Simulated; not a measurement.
Starting geometry of a relaxation of a model of amorphous Si₁₅B₁₅N₃₅, as a machine-learned potential (CHGNet) left it. It is a model cell: composition and starting density were chosen by hand, and all elements were melted together.

```xyz
65
Lattice="9.3232 0.0000 0.0000 0.0000 9.3232 0.0000 0.0000 0.0000 9.3232" Properties=species:S:1:pos:R:3 pbc="T T T"
Si     9.1043     5.9128     5.3418
Si     0.8803     1.2538     4.9836
Si     4.0861     7.3319     2.4249
Si     3.3625     1.7497     6.4366
Si     8.4828     4.0802     9.1186
Si     6.2784     7.1376     4.4346
Si     3.2213     0.2194     3.7329
Si     0.4872     9.2119     0.2390
Si     1.8540     7.1205     0.0921
Si     4.8714     1.1850     1.6518
Si     0.0678     8.0856     7.0709
Si     7.7390     1.9181     0.7546
Si     3.1530     4.9306     0.8091
Si     6.5000     6.8364     6.8735
Si     6.7508     8.8454     2.2505
B      2.4339     2.5686     2.6748
B      4.9645     4.3055     7.2449
B      4.7195     9.1645     6.1929
B      5.6880     5.1316     2.3300
B      0.7354     3.4743     6.4611
B      8.1560     4.8251     2.2090
B      8.7058     8.3465     4.5210
B      0.9870     5.3616     7.7317
B      4.6666     1.8391     8.1404
B      5.5709     3.4518     0.4301
B      8.4823     6.9313     0.9444
B      7.5670     8.5452     8.9961
B      0.5957     3.7437     3.9298
B      0.7684     3.6113     1.6740
B      1.5828     7.9713     3.9294
N      4.3496     0.6230     7.4655
N      1.3775     2.5447     3.7229
N      0.2074     4.0627     7.7022
N      1.4942     0.0933     3.9326
N      5.4764     7.9515     5.9081
N      5.2795     6.3363     3.1514
N      4.8650     4.5610     1.1197
N      2.0216     5.5430     8.7357
N      8.4101     5.4887     0.8065
N      7.7128     7.7969     7.7807
N      2.9838     7.7616     3.6227
N      7.3780     8.3518     3.7642
N      4.7910     2.1305     0.2050
N      0.5690     6.4117     6.8138
N      6.9044     4.5772     2.6619
N      7.3886     6.2536     5.4561
N      5.5655     5.4500     7.3461
N      0.3669     7.2153     4.2443
N      2.2583     3.6452     1.6291
N      6.6836     1.2489     1.9463
N      7.2828     7.8363     0.9547
N      3.4827     1.5621     2.6354
N      8.2495     0.5341     9.0995
N      3.2135     6.6788     1.1156
N      1.6105     2.1738     6.3386
N      0.3624     4.2408     5.2529
N      3.9872     0.6642     5.1918
N      4.9673     8.8180     2.1264
N      9.0535     9.2436     5.7145
N      4.4027     3.0215     7.1610
N      6.9273     3.2692     9.2433
N      1.4018     8.5258     8.2401
N      9.2424     2.8102     0.8018
N      0.1205     4.3778     2.7470
N      0.4427     7.6228     1.0255
```

Computed with PBE, scalar-relativistic without spin-orbit coupling (plane waves to 420 eV, PAW). Sampling: the zone centre alone; Fermi-Dirac width 0.02 eV; no spin polarisation. The cell may change its shape at fixed volume.

Cut-offs for bonds: Si-Si 2.60 Å, Si-B 2.28 Å, Si-N 2.10 Å, B-B 1.97 Å, B-N 2.00 Å, N-N 1.70 Å. Two cations that share two anions don't count as bonded, nor two that share one unless they lie closer than Si-Si 2.38 Å, Si-B 2.09 Å, B-B 1.80 Å.

Problem. What does the relaxation do?

Solution. The energy falls by 48 meV/atom in 28 steps, and the largest force component goes from 1.19 to 0.019 eV/Å. The run converged. Stress components of up to 4.0 GPa stay. Mean coordination at one set of cut-offs (metal atoms count anions alone where O, N, F or Cl are present): Si 3.93 to 3.93, B 2.93 to 3.00, N 2.94 to 2.97. A later run seeded with moments lost them.

Problem. Which 12 atoms move most, and how (Å, apart from the cell's own change and a common shift)?

Solution. 
| atom | dx | dy | dz |
|---|---|---|---|
| N63 | 0.37 | -0.89 | 0.19 |
| Si2 | -0.27 | -0.47 | 0.57 |
| N32 | 0.73 | 0.24 | 0.00 |
| Si7 | -0.39 | 0.64 | 0.03 |
| N41 | -0.24 | 0.54 | -0.29 |
| N64 | 0.02 | -0.52 | -0.09 |
| B16 | 0.41 | 0.31 | -0.10 |
| N34 | -0.42 | 0.27 | 0.14 |
| B22 | -0.32 | -0.34 | 0.20 |
| B29 | 0.16 | -0.46 | -0.04 |
| N45 | 0.20 | 0.40 | -0.02 |
| N59 | -0.23 | -0.29 | 0.25 |
